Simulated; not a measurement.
**Computed paths: interstitial K in bixbyite In2O3, charge state +1**

Defect: interstitial K in bixbyite In2O3, charge state +1. The numbers are results of PBE, PAW (plane waves to 420 eV), not measurements.

Cell of 80 host sites held at the relaxed PBE lattice; one k-point at (0.250, 0.250, 0.250); Fermi-Dirac width 0.01 eV, spin-restricted; finite-size errors left in. Static, classical nuclei. The charge state is imposed; whether it is stable for some Fermi level was not computed. Sites that were not tried may lie lower.

Barriers: single points on a 2×2×2 k-point mesh shifted by half a step at the bands' geometries.

```csv
Route,Start site over the lowest site run (eV),Hop (Å),Forward barrier (eV),Backward barrier (eV),Neighbours at the start,Neighbours at the saddle,Saddle order,"Forward, on the band's own sampling (eV)"
"several atoms move together, K the farthest",0.00,3.21,0.35,0.35,"3 In at 2.70, In at 2.99; 3 O at 2.43, 3 O at 2.63 Å",6 In at 2.83; 6 O at 2.42 Å,first order,0.35
```

Paths come from climbing-image nudged elastic band runs. This hop alone only takes K back and forth between two equivalent sites; long-range diffusion needs other hops too, whose barriers are not given here.
